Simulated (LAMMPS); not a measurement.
Chemical order in Cu (fcc) with 25 % of Cu sites Au, bulk, by atom swaps with MD. Each run starts from a random arrangement and makes only about 17 swap attempts per atom, so the order may fall short of equilibrium, above all in the cold; the long-range order (L1₂) of real Cu₃Au at low temperature isn't reached.

Level of theory: classical MD, pair style eam, the elements' _u3.eam files (universal-3 set of Foiles, Baskes and Daw); code LAMMPS.

Order these cases (T (K): 950; 680; 410) by Warren-Cowley parameter Au-Cu, first shell (negative: neighbours more often than at random; error set to 0.002 at least), lowest first.

410 (-0.155 ± 0.002), 680 (-0.134 ± 0.005), 950 (-0.093 ± 0.002)
